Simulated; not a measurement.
A calculation on HgTe (P3₁21, No. 152, 6 atoms in the cell; start mp-358; a measured phase of this formula has another space group) returned lattice constant a 4.521 Å, lattice parameter c 10.245 Å.

### Question
Which level of theory produced these numbers?
(A) r²SCAN+rVV10
(B) PBE
(C) LDA
(D) PBE-D4

### Answer
D, PBE-D4

The others give: PBE 4.741 Å, 10.403 Å; r²SCAN+rVV10 4.557 Å, 10.282 Å; LDA 4.437 Å, 10.065 Å.

Unless a cell is named, each level is at its own relaxed cell (LDA 28.60, PBE 33.75, PBE-D4 30.22, r²SCAN+rVV10 30.82 Å³/atom).

Caveats: the relaxation could not lower the start's symmetry, so the cell can be a saddle point above a distorted one (PBE, PBE-D4). The program's density-functional and Hartree–Fock values are scalar-relativistic unless marked +SOC, with PAW data made under PBE.

A start named mp-… is a Materials Project structure, which need not be a measured phase.
